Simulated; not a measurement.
For InAs (Fm-3m, No. 225, 2 atoms in the cell; start mp-21391; another space group than a measured phase of this formula), PBE-D3(BJ) (PAW) gives:

```
Quantity                               Value
------------------------------  ------------
equilibrium lattice constant a       5.671 Å
cohesive energy                 3.07 eV/atom
```

**Question.** What does r²SCAN (PAW) give for the same quantities?

**Answer.** 
- lattice constant a: 5.685 Å (goes up by 0.2 %)
- cohesive energy: 2.78 eV/atom (drops by 0.29 eV/atom)

Changes are worked out from the printed values.

Unless a cell is named, each level is at its own relaxed cell (PBE-D3(BJ) 22.80, r²SCAN 22.96 Å³/atom).

Levels without +SOC leave out spin–orbit coupling, which shifts energies and cells of such heavy elements.

Caveats: the relaxation could not lower the start's symmetry, so the cell can be a saddle point above a distorted one (PBE-D3(BJ), r²SCAN). The program's density-functional and Hartree–Fock values are scalar-relativistic unless marked +SOC, with PAW data made under PBE.

A start named mp-… is a Materials Project structure, which need not be a measured phase.
